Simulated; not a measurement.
Starting structure for the (111) surface of germanium, Sn on one of 1 atoms of the third shell, Cl on every dangling bond (bottom of the slab: built like the top, H on every dangling bond, free).

```xyz
10
Lattice="4.0729 0.0000 0.0000 -2.0365 3.5273 0.0000 0.0000 0.0000 31.0000" Properties=species:S:1:pos:R:3 pbc="T T T"
Ge     0.0000     0.0000     9.7710
Ge     0.0000     2.3515    10.6023
Ge     0.0000     2.3515    13.0965
Ge     2.0365     1.1758    13.9279
Ge     2.0365     1.1758    16.4220
Sn     0.0000     0.0000    17.2534
Ge     0.0000     0.0000    19.7476
Ge     0.0000     2.3515    20.5790
H      0.0000     0.0000     8.2010
Cl     0.0000     2.3515    22.7990
```

All values below come from PBE (plane waves to 420 eV, PAW).

Slab: 10 atoms, 14.6 Å thick at the start with caps and adatoms; k 8x8x1, smearing 0.025 eV, dipole-corrected; 2 atoms held, the rest relaxed; start symmetry kept, larger cells not searched; no spin (no spin-polarised run to compare, though such a face may carry moments), no spin-orbit, no U. Held atoms (counted from 1): 4, 5.

### Question
Which atoms move most when this structure relaxes, how far, and what energy is gained?

### Answer
the energy falls by 0.32 eV. In PBE it is, or lies within 0.01 eV a 1x1 cell of, the lowest of the 3 structures of its composition computed so far; subsurface sites and larger cells were not tried. Moves over a fifth of the largest (Å, atoms counted from 1):

| atom | Δx | Δy | Δz |
|---|---|---|---|
| Ge7 | 0.00 | 0.00 | 0.41 |
| Ge8 | 0.00 | 0.00 | 0.37 |
| Cl10 | 0.00 | 0.00 | 0.33 |
| Sn6 | 0.00 | 0.00 | 0.24 |
| H9 | 0.00 | 0.00 | 0.09 |

Path of the relaxation:

```csv
step,E − E_final (eV),largest force component (eV/Å)
1,0.315,1.713
2,0.112,0.383
3,0.015,0.117
4,0.000,0.019
5,0.000,0.019
```
